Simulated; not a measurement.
A run: SnS with a change (x(O) = 0.667, 12 atoms, Amm2); PBE-D3(BJ) (PAW; 420 eV plane waves; no spin-orbit coupling), earlier PAW set.

Input:

Input:
```yaml
crystal:
  lattice:
    - [11.1149983458, 0, 0]
    - [0, 1.8337050136, 5.7695855152]
    - [0, -1.8337050136, 5.7695855152]
  atoms:
    - { symbol: Sn, position: [0.6685524439, 0.8665914284, 0.8665914284] }
    - { symbol: Sn, position: [0, 0.8827662495, 0.8827662495] }
    - { symbol: Sn, position: [0.3314475561, 0.8665914284, 0.8665914284] }
    - { symbol: Sn, position: [0.8608519932, 0.1493758393, 0.1493758393] }
    - { symbol: Sn, position: [0.1391480068, 0.1493758393, 0.1493758393] }
    - { symbol: Sn, position: [0.5, 0.1275007105, 0.1275007105] }
    - { symbol: S, position: [0.6814788392, 0.6404922454, 0.6404922454] }
    - { symbol: O, position: [0, 0.701103166, 0.701103166] }
    - { symbol: S, position: [0.3185211608, 0.6404922454, 0.6404922454] }
    - { symbol: O, position: [0.8312360441, 0.3318329206, 0.3318329206] }
    - { symbol: O, position: [0.1687639559, 0.3318329206, 0.3318329206] }
    - { symbol: O, position: [0.5, 0.3120450068, 0.3120450068] }
basis: { ecutwfc: 420, ecutrho_ratio: 4, xc_grid: 2, fft_grid_basis: typed }
kpoints: { mp_grid: { grid: [3, 9, 9] } }
hamiltonian:
  xc: pbe
  dispersion: d3bj
  pseudopotentials: { paw: { folder: ./paw }, kind: paw }
scf: { occupations: { method: fermi_dirac, width: 0.05 }, convergence: { dr2_threshold: 0.0000000012 } }
output: { forces: true, stress: true }
checkpoint: { write: state.ck, write_every: 1000 }
```

Output (explanatory and most iteration lines left out):

```
Pseudopotential: Sn, paw, valence charge 14
Pseudopotential: S, paw, valence charge 6
Pseudopotential: O, paw, valence charge 6
Crystal: 12 atoms, lattice volume = 235.187 Å³
Basis set: ecut = 420 eV, 4585 PW (Γ), exchange–correlation on 150×90×90 points (8 copies of the dense FFT grid, shifted against one another)
Bands: 72, of which v1, the nominal top of the filled ones, is band 60 counted from 1 (59 counted from 0)
Symmetry: 4 space group operations
Space group: Amm2 (ITA 38), of the structure as read, at distance tolerance 6.2e-5 Å
k-points: 50 of 243 (time reversal used)
Functional: x = pbe(κ = 0.804, μ = 0.2195149727645171), c = pbe(β = 0.06672455060314922)
SCF iter   1: F=—  HF=-40225.668852 eV  |F-HF|=—  |Δ(HF+E_count)|=         —  Δρ=6.66e-2  dr2=2.48e1  ethr=3.10e-3  ⟨swp⟩=7.2  Hψ=14994  notcnv=0  defer=18
SCF iter   2: F=—  HF=-40223.537294 eV  |F-HF|=—  |Δ(HF+E_count)|=    2.13e0  Δρ=2.94e-2  dr2=9.69e0  ethr=3.10e-3  ⟨swp⟩=3.9  Hψ=7618  notcnv=0  defer=206
SCF 1 converged in 13 iterations: F = -40222.097059 eV  dr2 = 1.96e-10
SCF converged after 13 iterations
Free energy (F): -40222.097059 eV
Internal energy: -40222.096674 eV  (E = F + TS)
E sigma→0 (E₀):  -40222.096867 eV
Entropy (-TS):   -0.000385 eV (-0.032 meV/atom)
Fermi energy:    9.524698 eV
  E_disp       = -3.266842  (pairwise vdW)
--- Forces (eV/Å), atoms counted from 1 ---
  atom   1  Sn     0.00098505     0.00000000    -0.00204427
  atom   2  Sn     0.00000000     0.00000000    -0.00922358
  atom   3  Sn    -0.00098505     0.00000000    -0.00204427
  atom   4  Sn    -0.00373999    -0.00000000     0.00026936
  atom   5  Sn     0.00373999    -0.00000000     0.00026936
  atom   6  Sn     0.00000000    -0.00000000    -0.00417259
  atom   7  S      0.00350154    -0.00000000    -0.00086508
  atom   8  O      0.00000000     0.00000000     0.00948138
  atom   9  S     -0.00350154    -0.00000000    -0.00086508
  atom  10  O     -0.00588609    -0.00000000     0.00253944
  atom  11  O      0.00588609    -0.00000000     0.00253944
  atom  12  O      0.00000000    -0.00000000     0.00410790
--- Stress (GPa, compression-positive) ---
        0.008717      -0.000000       0.000000
       -0.000000      -0.006358       0.000000
        0.000000       0.000000       0.008597
  P = ⅓ Tr σ = 0.0037 GPa (0.037 kbar)
```

Each cell is one ordered arrangement of few atoms, which overstates ordering effects compared with a random alloy. No phonon test of stability was made. The cell was made from SnS by this change: x(O) = 0.667, 12 atoms, Amm2. The program warned that a D3 coordination switch lies within reach, so dispersion energies are less smooth here.
